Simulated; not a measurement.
Step 9 of a relaxation of a melt-quenched model of amorphous Ge$_{19}$Se$_{36}$O$_{2}$. It is a model cell: composition and starting density were chosen by hand, and all elements were melted together.

```yaml
crystal:
  lattice:
    - [11.72450, -0.04335, -0.29774]
    - [-0.04335, 11.62268, 0.03770]
    - [-0.29774, 0.03770, 11.59909]
  atoms:
    - { symbol: Ge, position: [0.70597, 0.21033, 0.84836] }
    - { symbol: Ge, position: [0.29680, 0.20011, 0.41928] }
    - { symbol: Ge, position: [0.70518, 0.34444, 0.05936] }
    - { symbol: Ge, position: [0.96946, 0.26538, 0.92328] }
    - { symbol: Ge, position: [0.60800, 0.05875, 0.48124] }
    - { symbol: Ge, position: [0.22834, 0.44867, 0.96865] }
    - { symbol: Ge, position: [0.88671, 0.52692, 0.69979] }
    - { symbol: Ge, position: [0.30353, 0.92477, 0.60729] }
    - { symbol: Ge, position: [0.08327, 0.94396, 0.99639] }
    - { symbol: Ge, position: [0.85917, 0.85699, 0.42872] }
    - { symbol: Ge, position: [0.98716, 0.99018, 0.67616] }
    - { symbol: Ge, position: [0.42006, 0.72061, 0.84685] }
    - { symbol: Ge, position: [0.40503, 0.20896, 0.17638] }
    - { symbol: Ge, position: [0.66458, 0.62485, 0.12458] }
    - { symbol: Ge, position: [0.90148, 0.24569, 0.54243] }
    - { symbol: Ge, position: [0.72636, 0.59616, 0.46736] }
    - { symbol: Ge, position: [0.44100, 0.61868, 0.57766] }
    - { symbol: Ge, position: [0.99858, 0.48747, 0.37277] }
    - { symbol: Ge, position: [0.63752, 0.90721, 0.70515] }
    - { symbol: Se, position: [0.81702, 0.07623, 0.42921] }
    - { symbol: Se, position: [0.65060, 0.40674, 0.86520] }
    - { symbol: Se, position: [0.57858, 0.66402, 0.73651] }
    - { symbol: Se, position: [0.79165, 0.84479, 0.95321] }
    - { symbol: Se, position: [0.66807, 0.14129, 0.04243] }
    - { symbol: Se, position: [0.26179, 0.72723, 0.55902] }
    - { symbol: Se, position: [0.08056, 0.84389, 0.81933] }
    - { symbol: Se, position: [0.53650, 0.65069, 0.40125] }
    - { symbol: Se, position: [0.13148, 0.14510, 0.97194] }
    - { symbol: Se, position: [0.60906, 0.44126, 0.20898] }
    - { symbol: Se, position: [0.91394, 0.92159, 0.10469] }
    - { symbol: Se, position: [0.15022, 0.59009, 0.09795] }
    - { symbol: Se, position: [0.20466, 0.21901, 0.23614] }
    - { symbol: Se, position: [0.36888, 0.42695, 0.61172] }
    - { symbol: Se, position: [0.93397, 0.29661, 0.33978] }
    - { symbol: Se, position: [0.90553, 0.38820, 0.07181] }
    - { symbol: Se, position: [0.73180, 0.41634, 0.56795] }
    - { symbol: Se, position: [0.38647, 0.32855, 0.98887] }
    - { symbol: Se, position: [0.80392, 0.64749, 0.97434] }
    - { symbol: Se, position: [0.05381, 0.50530, 0.57067] }
    - { symbol: Se, position: [0.57732, 0.80738, 0.16253] }
    - { symbol: Se, position: [0.16150, 0.23166, 0.56741] }
    - { symbol: Se, position: [0.80936, 0.72455, 0.61130] }
    - { symbol: Se, position: [0.23138, 0.89529, 0.14121] }
    - { symbol: Se, position: [0.17840, 0.55026, 0.29611] }
    - { symbol: Se, position: [0.85314, 0.63081, 0.30634] }
    - { symbol: Se, position: [0.05687, 0.89611, 0.49979] }
    - { symbol: Se, position: [0.19371, 0.08287, 0.70377] }
    - { symbol: Se, position: [0.41180, 0.92649, 0.79952] }
    - { symbol: Se, position: [0.08891, 0.38645, 0.81207] }
    - { symbol: Se, position: [0.45042, 0.68029, 0.05562] }
    - { symbol: Se, position: [0.59115, 0.14917, 0.69035] }
    - { symbol: Se, position: [0.34812, 0.99845, 0.42183] }
    - { symbol: Se, position: [0.25430, 0.59721, 0.81518] }
    - { symbol: Se, position: [0.46135, 0.32421, 0.46523] }
    - { symbol: Se, position: [0.39200, 0.00405, 0.08724] }
    - { symbol: O, position: [0.60786, 0.91067, 0.54882] }
    - { symbol: O, position: [0.85971, 0.19814, 0.83148] }
```

Method: PBE-D3(BJ), scalar-relativistic without spin-orbit coupling (plane waves to 420 eV, PAW). Sampling: one k-point at (1/4, 1/4, 1/4); Fermi-Dirac width 0.05 eV; no spin polarisation.

### Question
Predict the force on each atom.

### Answer

| atom | Fx | Fy | Fz |
|---|---|---|---|
| Ge1 | -0.02 | -0.10 | -0.16 |
| Ge2 | -0.05 | -0.17 | 0.19 |
| Ge3 | -0.18 | 0.08 | 0.06 |
| Ge4 | 0.10 | -0.14 | -0.02 |
| Ge5 | -0.17 | -0.27 | 0.08 |
| Ge6 | 0.05 | 0.19 | -0.06 |
| Ge7 | 0.03 | -0.01 | -0.04 |
| Ge8 | -0.05 | 0.11 | 0.06 |
| Ge9 | 0.08 | 0.08 | 0.09 |
| Ge10 | 0.07 | 0.11 | 0.04 |
| Ge11 | 0.16 | 0.01 | 0.00 |
| Ge12 | -0.06 | 0.04 | 0.10 |
| Ge13 | -0.06 | 0.14 | -0.13 |
| Ge14 | 0.34 | -0.07 | 0.21 |
| Ge15 | 0.19 | 0.14 | -0.08 |
| Ge16 | 0.02 | -0.01 | -0.07 |
| Ge17 | -0.06 | 0.02 | -0.07 |
| Ge18 | -0.02 | -0.17 | -0.04 |
| Ge19 | -0.08 | 0.11 | -0.25 |
| Se20 | -0.11 | -0.12 | 0.00 |
| Se21 | 0.09 | -0.03 | 0.09 |
| Se22 | -0.13 | -0.04 | 0.00 |
| Se23 | 0.09 | 0.39 | 0.13 |
| Se24 | 0.01 | 0.06 | -0.01 |
| Se25 | 0.05 | -0.03 | -0.01 |
| Se26 | -0.04 | -0.07 | -0.01 |
| Se27 | -0.01 | 0.02 | 0.05 |
| Se28 | -0.26 | 0.01 | -0.02 |
| Se29 | 0.05 | -0.08 | -0.12 |
| Se30 | -0.09 | -0.05 | -0.11 |
| Se31 | 0.01 | -0.10 | 0.13 |
| Se32 | 0.07 | 0.09 | -0.17 |
| Se33 | 0.09 | 0.05 | 0.09 |
| Se34 | -0.06 | 0.06 | 0.09 |
| Se35 | 0.10 | -0.06 | 0.04 |
| Se36 | -0.03 | 0.02 | 0.00 |
| Se37 | 0.00 | -0.13 | 0.05 |
| Se38 | 0.02 | -0.32 | -0.09 |
| Se39 | 0.03 | 0.09 | -0.02 |
| Se40 | -0.11 | 0.03 | -0.17 |
| Se41 | -0.15 | 0.15 | -0.11 |
| Se42 | 0.01 | 0.11 | -0.04 |
| Se43 | -0.03 | 0.02 | -0.01 |
| Se44 | -0.03 | 0.05 | -0.13 |
| Se45 | -0.06 | -0.01 | 0.04 |
| Se46 | -0.06 | -0.05 | 0.03 |
| Se47 | 0.15 | -0.27 | 0.05 |
| Se48 | 0.22 | -0.23 | 0.04 |
| Se49 | -0.08 | -0.02 | 0.02 |
| Se50 | -0.18 | 0.03 | -0.06 |
| Se51 | -0.02 | 0.03 | 0.07 |
| Se52 | 0.08 | 0.08 | 0.09 |
| Se53 | 0.14 | 0.04 | 0.03 |
| Se54 | -0.06 | -0.04 | -0.08 |
| Se55 | -0.05 | -0.05 | -0.08 |
| O56 | 0.05 | 0.25 | 0.16 |
| O57 | 0.02 | 0.04 | 0.13 |
(forces in eV/Å)
